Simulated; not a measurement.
Cu: response to strain

Take Cu in the fcc (Cu type) structure (space group Fm-3m, No. 225; relaxed with 0.1 eV smearing) as the base.

```
Cu
1.0
    0.00000     1.75918     1.75918
    1.75918     0.00000     1.75918
    1.75918     1.75918     0.00000
Cu
1
Direct
  0.00000   0.00000   0.00000
```

Cartesian axes are those of the cell as printed.

Strains are applied to the cell and any free atomic positions relax.

All numbers come from DFT with LDA, PAW potentials and a 420 eV plane-wave cutoff, spin-orbit coupling left out.

Notes on the quantities. pressure: mean of the normal stresses, compression positive; energy relative to the base: free energy F.

```
variant                      pressure  shortest interatomic distance  energy relative to the base
---------------------------  --------  -----------------------------  ---------------------------
base                          0.0 GPa                       248.8 pm                   0 meV/atom
tensor shear ε_xy = +1.43 %   0.2 GPa                              …                            …
tensor shear ε_xy = +1.14 %   0.1 GPa                       245.9 pm                +1.8 meV/atom
tensor shear ε_xy = +0.86 %   0.1 GPa                       246.6 pm                +1.0 meV/atom
tensor shear ε_xy = +0.29 %   0.0 GPa                              …                +0.1 meV/atom
tensor shear ε_xy = +0.57 %   0.0 GPa                       247.4 pm                +0.4 meV/atom
tensor shear ε_xy = +1.71 %   0.2 GPa                              …                +4.0 meV/atom
tensor shear ε_xy = +2.00 %   0.3 GPa                       243.8 pm                +5.5 meV/atom
```

Task: Some entries are withheld; estimate them.

Result: 
- tensor shear ε_xy = +1.43 %, shortest interatomic distance: 245.2 pm
- tensor shear ε_xy = +1.43 %, energy relative to the base: +2.8 meV/atom
- tensor shear ε_xy = +0.29 %, shortest interatomic distance: 248.1 pm
- tensor shear ε_xy = +1.71 %, shortest interatomic distance: 244.5 pm

No phonon test of stability was made. All final runs are without spin polarisation.
